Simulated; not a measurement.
InP (F-43m) under uniaxial stress along [001] (compression positive): band gap by PBE with spin-orbit coupling, rigid bands (plane waves, PAW). The unloaded cell, whose axes the loads refer to:

```
InP
1.0
    0.00000     2.93899     2.93899
    2.93899     0.00000     2.93899
    2.93899     2.93899     0.00000
In P
1 1
Direct
  0.00000   0.00000   0.00000
  0.25000   0.25000   0.25000
```

```
uniaxial stress along [001] (compression positive) (GPa)  volume per atom (Å³)  band gap (eV)
--------------------------------------------------------  --------------------  -------------
-5                                                                       25.99         0.2844
-1                                                                       25.51         0.5766
0                                                                        25.39         0.6406
1                                                                        25.26         0.6109
3                                                                        24.95              ?
```

Task: Fit a straight line to band gap against the load over the rows given, and predict the row at 3 GPa.

Result: The means are x̄ = -1.250 GPa and ȳ = 0.5281; Σ(x − x̄)(y − ȳ) = 1.253 and Σ(x − x̄)² = 20.75, so the slope is 60.4 meV per GPa, and the rows given lie within 53 meV of the line. At 3 GPa the line gives 0.7847 eV; the calculation gives 0.4953 eV, 58 % from it, so the trend bends or changes character over this range.

 Stresses and pressures are the targets of the relaxation. The structure type is held at every load. Geometry: cell and atoms relaxed with PBEsol.
